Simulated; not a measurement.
```yaml
crystal:
  lattice:
    - [4.00496, 0.00000, 0.00000]
    - [-2.00248, 3.46840, 0.00000]
    - [0.00000, 0.00000, 49.29897]
  atoms:
    - { symbol: Be, position: [0.00000, 0.00000, 0.99920] }
    - { symbol: Te, position: [0.00000, 0.00000, 0.04903] }
    - { symbol: Be, position: [0.33333, 0.66667, 0.06558] }
    - { symbol: Te, position: [0.33333, 0.66667, 0.11531] }
    - { symbol: Be, position: [0.66667, 0.33333, 0.13189] }
    - { symbol: Te, position: [0.66667, 0.33333, 0.18162] }
    - { symbol: Be, position: [0.00000, 0.00000, 0.19822] }
    - { symbol: Te, position: [0.00000, 0.00000, 0.24795] }
    - { symbol: Be, position: [0.33333, 0.66667, 0.26454] }
    - { symbol: Te, position: [0.33333, 0.66667, 0.31428] }
    - { symbol: Be, position: [0.66667, 0.33333, 0.33087] }
    - { symbol: Te, position: [0.66667, 0.33333, 0.38061] }
    - { symbol: Be, position: [0.00000, 0.00000, 0.39720] }
    - { symbol: Te, position: [0.00000, 0.00000, 0.44694] }
    - { symbol: Be, position: [0.33333, 0.66667, 0.46353] }
    - { symbol: Te, position: [0.33333, 0.66667, 0.51326] }
    - { symbol: Be, position: [0.66667, 0.33333, 0.52986] }
    - { symbol: Te, position: [0.66667, 0.33333, 0.57959] }
    - { symbol: Be, position: [0.00000, 0.00000, 0.59618] }
    - { symbol: Te, position: [0.00000, 0.00000, 0.64592] }
    - { symbol: Be, position: [0.33333, 0.66667, 0.66250] }
    - { symbol: Te, position: [0.33333, 0.66667, 0.71226] }
    - { symbol: Be, position: [0.66667, 0.33333, 0.72875] }
    - { symbol: Te, position: [0.66667, 0.33333, 0.77827] }
    - { symbol: Zn, position: [0.00000, 0.00000, 0.80095] }
    - { symbol: Se, position: [0.00000, 0.00000, 0.85079] }
    - { symbol: Zn, position: [0.33333, 0.66667, 0.86811] }
    - { symbol: Se, position: [0.33333, 0.66667, 0.91840] }
    - { symbol: Zn, position: [0.66667, 0.33333, 0.93586] }
    - { symbol: Se, position: [0.66667, 0.33333, 0.98635] }
```

Methods: PBE (plane waves to 420 eV, PAW); r2SCAN (plane waves to 500 eV, PAW); HSE06 (plane waves to 420 eV, PAW). Geometries and values that name no level are of the first. No spin–orbit coupling; with elements this heavy it can move edges by tenths of an eV. Its k-point mesh 9×9×1, Fermi–Dirac width 0.01 eV. HSE06 ran on meshes of its own (6×6×2); its edges and gaps are taken over the mesh and over extra points off it, mostly where PBE has its edges.

Problem. This cell holds two materials in layers. Name them, and give its gap and band alignment.

Solution. A (111) superlattice of 12 double layers of BeTe and 3 of ZnSe (both in the zinc blende type), in-plane lattice that of BeTe; the cell holds Be12Te12Zn3Se3. Offsets are the edge of ZnSe less that of BeTe.
* **strain of bulk ZnSe held on this lattice, in plane and along the normal**: -1.20 %, then +0.75 %
* **PBE gap of the superlattice over the mesh and listed points off it**: 1.01 eV
* **r2SCAN gap of the superlattice over the mesh and listed points off it**: 1.46 eV
* **valence offset, ZnSe less BeTe (PBE)**: -0.43 eV
* **valence offset, ZnSe less BeTe (HSE06 edges on the PBE line-up)**: -0.62 eV
